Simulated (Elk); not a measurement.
A self-consistent single point of HgS (F-43m, 2 atoms in the cell) with Elk.

Method: LDA (PW92), all-electron FP-LAPW, Elk's shipped species files, APW+lo basis with extra local orbitals (Elk 10.2.4).

```yaml
crystal:
  lattice:
    - [0.00000, 2.92363, 2.92363]
    - [2.92363, 0.00000, 2.92363]
    - [2.92363, 2.92363, 0.00000]
  atoms:
    - { symbol: Hg, position: [0.00000, 0.00000, 0.00000] }
    - { symbol: S, position: [0.25000, 0.25000, 0.25000] }
```

Reference input (self-consistent single point, DFT, PBE, all-electron FP-LAPW, Elk's shipped species files, APW+lo basis with extra local orbitals): xctype = 20; rgkmax = 7.5; swidth = 0.00183747 Ha; ngridk = 13 13 13; gmaxvr = 16 1/bohr; nxlo = 2; lorbcnd = true; rmtscf = 0.9; lmaxi = 3; maxscl = 100. This run's input differs from it in these lines:

```diff
@@ -2,5 +2,2 @@
   0
-
-xctype
-  20
```

The program printed (abridged):

```
│ Self-consistent loop started │
│ Loop number : 1 │
 total energy                :     -20045.6106604
│ Loop number : 2 │
 total energy                :     -20045.9246323
RMS change in Kohn-Sham potential (target) :   0.1372885468     (  0.1000000000E-05)
Absolute change in total energy (target)   :   0.3139718995     (  0.1000000000E-03)
│ Loop number : 3 │
 total energy                :     -20046.9538443
RMS change in Kohn-Sham potential (target) :   0.1181568192     (  0.1000000000E-05)
Absolute change in total energy (target)   :    1.107704994     (  0.1000000000E-03)
│ Loop number : 4 │
   [... lines left out ...]
Absolute change in total energy (target)   :   0.2164741461E-02 (  0.1000000000E-03)
│ Loop number : 13 │
 total energy                :     -20049.0836949
RMS change in Kohn-Sham potential (target) :   0.3544113550E-06 (  0.1000000000E-05)
Absolute change in total energy (target)   :   0.3606902210E-03 (  0.1000000000E-03)
│ Loop number : 14 │
 total energy                :     -20049.0836876
RMS change in Kohn-Sham potential (target) :   0.1350144399E-06 (  0.1000000000E-05)
Absolute change in total energy (target)   :   0.8286225784E-04 (  0.1000000000E-03)
Convergence targets achieved

│ Loop number : 15 │

Energies :
 Fermi                       :     0.152958179319
 total energy                :     -20049.0836809

Density of states at Fermi energy :   0.5283251754
 (states/Hartree/unit cell)

Estimated indirect band gap :   0.1332153478E-01
 from k-point      1 to k-point     13
Estimated direct band gap   :   0.1560624091E-01
 at k-point      2

Charges :
 core                        :    72.00000000
 valence                     :    24.00000000
 interstitial                :    3.928115296
 muffin-tins (core leakage)
  species :    1 (Hg)
   atom    1                 :    78.30271229     (  0.3473541693E-03)
  species :    2 (S)
   atom    1                 :    13.76917241     (  0.3056322876E-03)
 total in muffin-tins        :    92.07188470
 total calculated charge     :    95.99597214
 total charge                :    96.00000000
 error                       :   0.4027855143E-02

│ Self-consistent loop stopped │
```

The run converged in 15 iterations. The count includes the last loop, which Elk runs after its targets are met. 

The starting cell comes from a database of computed structures (which also holds hypothetical and non-ambient phases and stackings), without a prior relaxation at this level. Its lattice was rescaled by a random factor within 2.5 % of one. Spin-orbit coupling is off. Values depend on the basis (sphere radii, cutoffs, local orbitals), which need not be converged. The run gives no clean gap (levels at the Fermi energy touch, overlap or are partly filled at this smearing), which alone does not show that the compound is a metal. The log's line on a gap gives a spacing of levels on this mesh, which the program prints for metals too.

Cost on one core of a shared machine: roughly 100 s.
